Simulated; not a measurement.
Take BaS in the rock salt structure (space group Fm-3m, No. 225; a = 6.429 Å) as the base. Axes: x, y, z lie along the cube axes.

The values are results of PBE, no spin-orbit coupling, not measurements.

Before the change:

| Item | Value |
|---|---|
| Valley order | X along ⟨100⟩ 2.23 eV; Γ 3.59 eV |

The change: compressive biaxial strain of 1.00 % in the plane normal to [001], as in epitaxy on a mismatched substrate; the out-of-plane cell vector and the atoms relax.

Problem. What does the calculation give for the valley order, in-plane stress and energy relative to the base after the change?

Solution. The valley order (the lowest conduction-band minima on the path, energy above the VBM, named in the base's zone) goes from X along ⟨100⟩ 2.23 eV; Γ 3.59 eV to X along [100] 2.19 eV; X along [001] 2.20 eV; Γ 3.65 eV; the mean in-plane stress (compression positive) comes out as +1.1 GPa; the energy grows by 2.1 meV/atom.

The levels and masses belong to the bands next to the band gap. Stability against distortions was not tested.
